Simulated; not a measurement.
**bcc Mo (0 0 1) on tetragonal HfO2 (0 0 1) (film strained to the substrate, started from cuts of the bulks and a machine-learned relaxation; slabs Hf20O48 and Mo30, which can lie off the formulas)**

A periodic stack without vacuum, bcc Mo (0 0 1) on tetragonal HfO2 (0 0 1) (film strained to the substrate, started from cuts of the bulks and a machine-learned relaxation; slabs Hf20O48 and Mo30, which can lie off the formulas): substrate slab Hf20O48, film Mo30, surface cells [[0, 2], [-2, 0]] and [[-2, 1], [-1, -2]], film strained by +2.0 and +2.0 %, outermost planes O/O and Mo/Mo as cut, which need not be the usual terminations and can put a slab off its formula.

The start was prepared with a machine-learned potential, and the result is one local minimum, with the in-plane cell held and forces under 0.04 eV/Å; the film can end far from its bulk form.

Computed with PBE (plane waves to 420 eV, PAW). No spin–orbit coupling; the runs are not spin-polarised; PBE gaps are too small against experiment. Its k-point mesh 4×4×1, Fermi–Dirac width 0.05 eV.

| Quantity | Result |
|---|---|
| interface area | 52.0 Å² |
| period | 24.53 Å |
| heights between the nearest atoms of the two slabs at the two interfaces | 0.37 and 0.42 Å |
| Mo–O contacts across the interfaces within 1.22 times the sum of covalent radii | 28, mean 2.10 Å |
| Hf–Mo contacts across the interfaces within 1.22 times the sum of covalent radii | 22, mean 3.63 Å |

```xyz
98
Lattice="7.2081 0.0018 0.0988 0.0010 7.2058 -0.2040 2.1404 -1.6098 24.6122" Properties=species:S:1:pos:R:3 pbc="T T T"
Hf     1.4271     1.9460     2.1976
Hf     5.0017     1.8551     2.2253
Hf     1.9598     5.4089     1.8557
Hf     5.4490     5.4398     2.2855
Hf     7.2913     3.6825     5.0479
Hf     3.5300     3.8267     4.6740
Hf     7.1766     0.1424     4.7375
Hf     3.7043     0.1079     5.0581
O      6.8828     1.5851     1.2447
O      3.2613     1.3213     1.2792
O      7.1081     5.6044     1.1599
O      3.8467     5.4290     1.0228
O      7.1262     1.9995     3.8404
O      3.5041     1.8224     3.9535
O      6.9036     5.3746     3.9456
O      3.4625     5.6311     3.6489
O      1.6760     3.5407     0.8277
O      5.1921     3.2598     0.5479
O      1.8646    -0.9051    -0.1565
O      5.2833     0.0256    -0.2251
O      1.7439     3.7774     3.2971
O      5.0094     3.6468     3.0946
O      1.3787    -0.0091     2.8974
O      5.3704     0.1136     3.3084
Hf     1.6740     1.5577     7.3506
Hf     5.4597     1.4353     7.7645
Hf     1.8709     4.9720     7.6215
Hf     5.3139     5.1597     7.3081
Hf     7.8078     3.2906    10.4097
Hf     4.0471     3.4532    10.1357
Hf     7.5889    -0.1851    10.1175
Hf     4.1274    -0.3160    10.5089
O      7.0732     1.8503     6.4796
O      3.6733     1.4025     6.7956
O      7.3018     5.0420     6.6965
O      3.4830     5.4360     6.3332
O      7.3083     1.6526     9.1355
O      4.2100     1.4720     9.5530
O      7.7028     5.0271     9.3514
O      3.6827     5.2509     9.0845
O      1.9283     3.3851     5.9714
O      5.3075     3.7424     5.6785
O      1.7238     0.1921     5.6185
O      5.5353    -0.1802     6.0352
O      2.1612     3.1599     8.6582
O      5.3222     3.4319     8.3756
O      1.6962    -0.2261     8.3124
O      5.7281    -0.3998     8.7313
Hf     2.1134     1.1702    12.7618
Hf     5.8384     1.6010    12.9738
Hf     2.2573     4.6499    13.0909
Hf     5.9691     5.1233    12.7534
O      7.5136     1.4864    11.8031
O      4.0717     1.1095    12.1990
O      7.8478     4.7924    11.9221
O      3.9390     5.0974    11.8792
O      7.3930     1.4161    14.4839
O      4.1331     1.4055    15.4418
O      7.5450     4.9590    14.2463
O      3.1628     4.8436    15.2451
O      2.3863     3.0259    11.3298
O      5.8086     3.3517    11.2094
O      2.1400    -0.1294    11.0321
O      5.9764    -0.6247    11.3653
O      2.2595     2.8032    13.9786
O      5.3230     3.4019    13.8407
O      2.4330    -0.4969    13.8954
O      5.6381    -0.2810    14.0019
Mo     6.6939     3.0237    17.5284
Mo     8.2206     0.1089    17.5960
Mo     3.8400     1.6260    17.5135
Mo     5.2572     5.9079    17.4279
Mo     2.4006     4.4504    17.2693
Mo     6.0421     0.6548    15.8631
Mo     7.2742     5.1538    16.0718
Mo     3.1792    -0.3840    15.8652
Mo     4.7523     3.5098    15.9010
Mo     1.3207     2.0974    15.8738
Mo     6.6311     3.1318    20.6228
Mo     8.1198     0.2203    20.7085
Mo     3.7806     1.7044    20.5361
Mo     5.1853    -1.2214    20.7222
Mo     2.3618     4.5600    20.5022
Mo     5.9495     0.8955    19.0973
Mo     7.4360     5.2275    19.0806
Mo     3.0881    -0.5712    19.0788
Mo     4.5107     3.8152    19.0386
Mo     8.8727     2.3825    19.1003
Mo     6.7573     2.8641    23.7524
Mo     8.1975     0.2993    23.9053
Mo     3.7427     1.6094    23.5602
Mo     5.3812    -0.9390    23.8458
Mo     2.0620     4.7030    23.7169
Mo     5.9010     0.9827    22.1962
Mo     7.3093     5.3460    22.0910
Mo     3.0324    -0.4312    22.1981
Mo     4.4773     3.8996    22.2470
Mo     8.8391     2.5073    22.2263
```
